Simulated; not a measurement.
Given:

End structure of Ag on a Mo site (surface) in a 3x3 cell of the 1x1 (110) surface of bcc Mo:

```yaml
crystal:
  lattice:
    - [8.21205, 0.00000, 0.00000]
    - [-2.73735, 7.74239, 0.00000]
    - [0.00000, 0.00000, 26.00000]
  atoms:
    - { symbol: Mo, position: [0.16667, 0.16667, 0.37429] }
    - { symbol: Mo, position: [0.16667, 0.50000, 0.37429] }
    - { symbol: Mo, position: [0.16667, 0.83333, 0.37429] }
    - { symbol: Mo, position: [0.50000, 0.16667, 0.37429] }
    - { symbol: Mo, position: [0.50000, 0.50000, 0.37429] }
    - { symbol: Mo, position: [0.50000, 0.83333, 0.37429] }
    - { symbol: Mo, position: [0.83333, 0.16667, 0.37429] }
    - { symbol: Mo, position: [0.83333, 0.50000, 0.37429] }
    - { symbol: Mo, position: [0.83333, 0.83333, 0.37429] }
    - { symbol: Mo, position: [0.00000, 0.00000, 0.45670] }
    - { symbol: Mo, position: [0.00002, 0.33328, 0.45636] }
    - { symbol: Mo, position: [0.99998, 0.66672, 0.45636] }
    - { symbol: Mo, position: [0.33328, 0.00002, 0.45636] }
    - { symbol: Mo, position: [0.33281, 0.33281, 0.45659] }
    - { symbol: Mo, position: [0.33312, 0.66688, 0.45662] }
    - { symbol: Mo, position: [0.66672, 0.99998, 0.45636] }
    - { symbol: Mo, position: [0.66688, 0.33312, 0.45662] }
    - { symbol: Mo, position: [0.66719, 0.66719, 0.45659] }
    - { symbol: Mo, position: [0.16747, 0.16747, 0.54341] }
    - { symbol: Mo, position: [0.16648, 0.49982, 0.54249] }
    - { symbol: Mo, position: [0.16594, 0.83406, 0.54334] }
    - { symbol: Mo, position: [0.49982, 0.16648, 0.54249] }
    - { symbol: Mo, position: [0.50000, 0.50000, 0.54348] }
    - { symbol: Mo, position: [0.50018, 0.83352, 0.54249] }
    - { symbol: Mo, position: [0.83406, 0.16594, 0.54334] }
    - { symbol: Mo, position: [0.83352, 0.50018, 0.54249] }
    - { symbol: Mo, position: [0.83253, 0.83253, 0.54341] }
    - { symbol: Ag, position: [0.00000, 0.00000, 0.64129] }
    - { symbol: Mo, position: [0.99349, 0.34426, 0.62574] }
    - { symbol: Mo, position: [0.00651, 0.65574, 0.62574] }
    - { symbol: Mo, position: [0.34426, 0.99349, 0.62574] }
    - { symbol: Mo, position: [0.33319, 0.33319, 0.62421] }
    - { symbol: Mo, position: [0.33189, 0.66811, 0.62549] }
    - { symbol: Mo, position: [0.65574, 0.00651, 0.62574] }
    - { symbol: Mo, position: [0.66811, 0.33189, 0.62549] }
    - { symbol: Mo, position: [0.66681, 0.66681, 0.62421] }
```

Slab: 36 atoms, 6.5 Å thick at the start (thin: gaps and levels are the slab's own); k 4x4x1, smearing 0.1 eV, dipole-corrected; 9 atoms held, the rest relaxed; start symmetry kept, larger cells not searched; no spin, no spin-orbit, no U.

### Question
What formation energy against fcc Ag, bcc Mo does the program with PBE give?

### Answer
0.25 eV

### Question
Predict the change of the step from the bottom to the top vacuum level, against the clean slab from PBE.

### Answer
0.036 eV

### Question
Estimate the work function of the top face that PBE returns for this input.

### Answer
4.61 eV

### Question
Estimate the change of the work function that PBE returns for this input.

### Answer
0.020 eV
